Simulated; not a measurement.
**SiH3 on the (111) surface of germanium (H on every top atom; a constructed slab, bottom: 1 H on 1 bottom sites), one in a cell of 57 Å², started at the site 'top H'**

These are r2SCAN, at the PBE geometry and the start's symmetry (plane waves to 500 eV, PAW) values and carry that method's errors.

Slab: 44 atoms, 13.8 Å thick at the start with caps and adatoms under the adsorbate (thin: gaps and levels are the slab's own); k 3x3x1, smearing 0.01 eV, dipole-corrected; single point; on the structure that PBE left under its start's symmetry; spin-polarised, ending with about 1.0 μB a cell, a value that depends on the mesh; orders that need a larger cell were not tried, no spin-orbit, no U, no dispersion correction. The slab shows no gap over 0.04 eV on its mesh. The program's check for a lower electronic state was not made. At the end no host atom lies within bonding distance. In PBE it is, or lies within 0.03 eV of, the lowest of the starts that converged; the order may differ at this level.

```yaml
energy of the end state, in which the adsorbate took H from the surface and left as H4Si, against SiH4(g) − ½ H2(g) at the same level: 79 kJ/mol
work_function_of_the_top_face: 4.58 eV
change_of_the_step_from_the_bottom_to_the_top_vacuum_level_against_the_clean_slab: 0.091 eV
height of the binding atom over the mean of the host atoms within 0.3 Å of the top one: 3.358 Å
cost: roughly 22 core-minutes
```

A negative adsorption energy means that the adsorbate is more stable on the surface than in its reference.
